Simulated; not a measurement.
Base system: TiSi₂ (space group Fddd, No. 70).

```yaml
crystal:
  lattice:
    - [0.00000, 4.09012, 4.24970]
    - [2.38007, 0.00000, 4.24970]
    - [2.38007, 4.09012, 0.00000]
  atoms:
    - { symbol: Si, position: [0.66373, 0.33627, 0.66373] }
    - { symbol: Si, position: [0.33627, 0.66373, 0.33627] }
    - { symbol: Si, position: [0.58627, 0.91373, 0.58627] }
    - { symbol: Si, position: [0.91373, 0.58627, 0.91373] }
    - { symbol: Ti, position: [0.00000, 0.00000, 0.00000] }
    - { symbol: Ti, position: [0.25000, 0.25000, 0.25000] }
```

Method: PBEsol (PAW, scalar-relativistic without spin-orbit coupling), earlier PAW set.

One change was made to it. Results:

The density increases by 5.61 g/cm³ to 9.79 g/cm³; the shortest interatomic distance increases by 0.023 Å to 2.539 Å; the band gap is still zero.

Q: What was done to the base?
(A) Ti → Ca
(B) Si → C
(C) Si → Ru

A: C, Si → Ru. For comparison, the density in the other runs: Ti → Ca gives 2.66 g/cm³; Si → C gives 4.71 g/cm³.

Whether these cells are dynamically stable was not tested. As relaxed here, TiRu2, CaSi2 and TiC2 are hypothetical phases, not in the database extracts checked. All final runs are without spin polarisation. TiC2 changed shape or symmetry markedly on relaxing and may have left the parent's structure type.
